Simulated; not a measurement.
## Effect of isotropic strain −4.74 % on Cu3N

Start from Cu₃N (space group Pm-3m, No. 221; a = 3.787 Å).

Perturbation: the cell is scaled by 0.9526 in all directions; the atoms relax in the strained cell.

Computed with plane-wave PAW DFT at the r2SCAN level (unnamed code 500 eV), no spin-orbit coupling. Settings: 9×9×9 k-points, 0.05 eV Fermi–Dirac smearing.

The volume per atom falls by 1.84 Å³ to 11.74 Å³ and the shortest interatomic distance falls by 0.090 Å, from 1.894 Å to 1.804 Å. The energy rises by 132 meV/atom and the pressure goes from zero to 26.3 GPa. The band gap changes from 0.23 eV to zero.

Final structure:

```
CELL_PARAMETERS angstrom
      3.60770     0.00000     0.00000
      0.00000     3.60770     0.00000
      0.00000     0.00000     3.60770
ATOMIC_POSITIONS crystal
  N  0.00000 0.00000 0.00000
  Cu 0.50000 0.00000 0.00000
  Cu 0.00000 0.00000 0.50000
  Cu 0.00000 0.50000 0.00000
```

The mesh was chosen for an insulator and is coarse for the gapless case. Whether these cells are dynamically stable was not tested. The final runs are not spin-polarised. A zero or small gap of Cu3N can be the functional's error rather than a property of the material.
